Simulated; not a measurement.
Start from LaCo$_{2}$B$_{2}$ (space group I4/mmm, No. 139; non-magnetic).

```
CELL_PARAMETERS angstrom
     -1.77894     1.77894     5.06524
      1.77894    -1.77894     5.06524
      1.77894     1.77894    -5.06524
ATOMIC_POSITIONS crystal
  La 0.00000 0.00000 0.00000
  Co 0.75000 0.25000 0.50000
  Co 0.25000 0.75000 0.50000
  B  0.66616 0.66616 0.00000
  B  0.33384 0.33384 0.00000
```

Cartesian axes are those of the cell as printed.

The values are results of DFT with PBEsol, PAW potentials and a 420 eV plane-wave cutoff, no spin-orbit coupling, not measurements.

One thing is altered: an isotropic linear strain of −1.47 %, atoms relaxed at fixed cell.

Stress of the strained cell less that of the base (GPa, compression positive):
```
    7.9     0.0     0.0
    0.0     7.9     0.0
    0.0     0.0     6.0
```

Task: Which secant stiffness values (nonlinear terms included at this strain) does this give?

Result: B = −ΔP/(ΔV/V₀) with ΔV/V₀ = -0.0435: B (at held cell shape, above the free-shape value) ≈ 167 GPa.

As a check, the harmonic strain energy −½ V₀ Δσ:ε is 13 meV/atom; the computed energy rise is 12 meV/atom.

Whether these cells are dynamically stable was not tested. Seeded moments were not kept for the base. All final runs are without spin polarisation. An odd electron count without spin: LaCo2B2.
